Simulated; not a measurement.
## AlN: Ga on a Al site, symmetric start

The parent structure is a 24-atom supercell of AlN in the wurtzite structure (space group P6_3mc, No. 186; a = 3.114 Å, c = 4.983 Å) at its relaxed geometry.

Now apply this change: one Al atom is replaced by Ga, atoms relaxed at fixed cell.

Method: PBEsol, PAW, cutoff 420 eV, no spin-orbit coupling, earlier PAW set. Γ-centred 4×4×5 mesh, Fermi–Dirac width 0.01 eV.

```csv
quantity,base,changed,shift
gap of the supercell,4.10 eV,3.91 eV,-0.184 eV
total moment of the cell,–,0.0 μB,–
energy gained by relaxation,–,0.09 eV,–
largest displacement of a host atom from its site in the perfect cell,–,0.05 Å,–
mean distance from the defect site to its nearest host atoms,1.89 Å,1.94 Å,+0.044 Å
```

Final structure:

```
CELL_PARAMETERS angstrom
      4.67042    -2.69647    -4.98319
      3.11361     5.39293     0.00000
      1.55681    -2.69647     4.98319
ATOMIC_POSITIONS crystal
  Ga 0.55620 0.38833 0.55448
  Al 0.22277 0.55541 0.21842
  Al 0.89059 0.72242 0.88640
  Al 0.55678 0.88861 0.55350
  Al 0.22287 0.05423 0.22012
  Al 0.89071 0.22101 0.88732
  Al 0.94696 0.36024 0.44113
  Al 0.61301 0.52781 0.10969
  Al 0.27789 0.69509 0.77567
  Al 0.94561 0.86039 0.44135
  Al 0.61268 0.02640 0.10719
  Al 0.27785 0.19307 0.77686
  N  0.76279 0.28522 0.14100
  N  0.42561 0.45355 0.81460
  N  0.09649 0.61891 0.47375
  N  0.76336 0.78502 0.14001
  N  0.42941 0.95193 0.80709
  N  0.09660 0.11826 0.47493
  N  0.82460 0.42464 0.69934
  N  0.48361 0.59503 0.35982
  N  0.15093 0.75829 0.02959
  N  0.81817 0.92422 0.69610
  N  0.48380 0.08446 0.35841
  N  0.15151 0.25704 0.03166
```

The cell is small, so the values are those of an ordered compound at a high defect concentration; dilute-limit values will differ. Ga started exactly on the Al site, but the supercell with it has no symmetry (P1), so symmetry didn't hold the atoms in place. Ga has as many valence electrons as Al, so a closed-shell state is expected, and the small starting moment on Ga died away. The defect cell is spin-polarised and ends with 0.0 μB.
